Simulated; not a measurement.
Functionals compared on a slab of composition Al8(O3F2)3 (23 atoms a cell, 8.6 Å from the lowest to the highest atom), a constructed model, named by its composition alone, at the in-plane lattice given, in the program (plane waves, PAW). The structure was relaxed with PBE; the other rows are single points on it. Cutoff 420 eV (500 eV for r2SCAN). All three functionals used the same 6x6x1 mesh.

End structure:

```xyz
23
Lattice="4.8050 0.0000 0.0000 -2.4025 4.1613 0.0000 0.0000 0.0000 28.0000" Properties=species:S:1:pos:R:3 pbc="T T T"
Al     0.0000     2.7742     8.9288
Al     2.4025     1.3871    11.0196
Al     0.0000     2.7742    11.5476
Al     0.0000     0.0000     9.2455
Al     0.0000     0.0000    13.1966
Al     0.0000     2.7742    15.4987
Al     0.0000     0.0000    15.8154
Al     2.4025     1.3871    13.7245
F      0.9543     4.0059     8.0787
F      3.2611     2.9848     8.0787
F      0.5896     1.3318     8.0787
O      0.9327     1.3871    12.3721
O      1.4853     2.7761    10.1789
O      3.1374     0.1142    12.3721
O     -0.7443     4.0596    10.1789
O      3.1374     2.6600    12.3721
O     -0.7410     1.4869    10.1789
F     -1.4482     2.9295    16.6655
O     -0.9172     4.1594    14.5653
F      0.5896     1.4423    16.6655
O      4.0640     1.2873    14.5653
F      0.8586     3.9507    16.6655
O      1.6582     2.8759    14.5653
```

Model: 23-atom slab, 6x6x1 mesh, Fermi-Dirac 0.025 eV, dipole correction, all atoms relaxed; start symmetry kept, larger cells not searched; no spin, no spin-orbit, no U.

```csv
functional,gap of the slab on its k-mesh (eV),highest filled level below the top vacuum level (eV),rough cost of the single point
PBE,6.28,8.90,–
r2SCAN,?,?,very roughly 2.1 core-minutes
HSE06,8.17,10.22,around 23 core-minutes (rough)
```

**Question.** Some entries are withheld; supply them.

**Answer.** 
- r2SCAN, gap of the slab on its k-mesh (eV): 7.20
- r2SCAN, highest filled level below the top vacuum level (eV): 9.35

The program is an electronic-structure code.
